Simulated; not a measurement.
## HfO2: stress against strain

HfO2 (fluorite, Fm-3m, 11.038 Å³/atom at rest, cube axes along x, y and z) under a strain ε along a cube axis (axis z), the other axes held. PBE in a plane-wave DFT program (PAW, default set), 420 eV, 11×11×11 Γ-centred mesh, Fermi-Dirac smearing 0.05 eV; ions are relaxed within the symmetry of each cell. Stress is positive for a compressed cell.

Here s stands for strain and y for stress zz.

```
strain (%)  stress zz (GPa)
----------  ---------------
-1.50                  8.46
-1.00                  5.58
-0.50                  2.76
0.00                   0.00
0.50                  -2.70
1.00                  -5.34
1.50                  -7.93
3.00                      ?
```

Fit y of the 7 rows that show it with a straight line. Means: s 0, y 0.119. About the means, the sum of products is -38.235 and the sum of squares of s is 7.0000; the slope is their ratio. Least squares gives y = 0.119 - 5.4621·s. Residuals (row less fit): 0.148, -0.001, -0.090, -0.119, -0.088, 0.003, 0.144; standard error 0.121 (degrees of freedom: 5). The slope gives the elastic constant C11 = 546 ± 5 GPa.

Problem. Estimate the missing y (s = 3.00); what did the run itself give?

Solution. y = 0.119 - 5.4621 × 3.0 = -16.267 GPa. The calculation gives -15.39 GPa, 0.877 GPa above the prediction (3.7 % of the range of y in the table). The row lies outside the fitted rows, so this is an extrapolation. From the scatter of the fitted rows alone, a prediction at this place has a standard error of 0.188 GPa, so the miss is 4.7 times that.

One order more, fitted to all 13 runs of the series, follows each within 0.03, so the miss is the next term of a smooth law. The primitive cell can neither tilt nor turn polar against its symmetry, as such crystals can under strain. HfO2 is here the high-temperature cubic form, which is unstable at 0 K; the monoclinic form is the stable one. Rows are the converged runs of the series near zero and its far end; series whose fitted rows scatter by over a few per cent of the range, as at a crossing or softening among them, aren't shown in this form. Most that stay on the fit to the last digits aren't either.
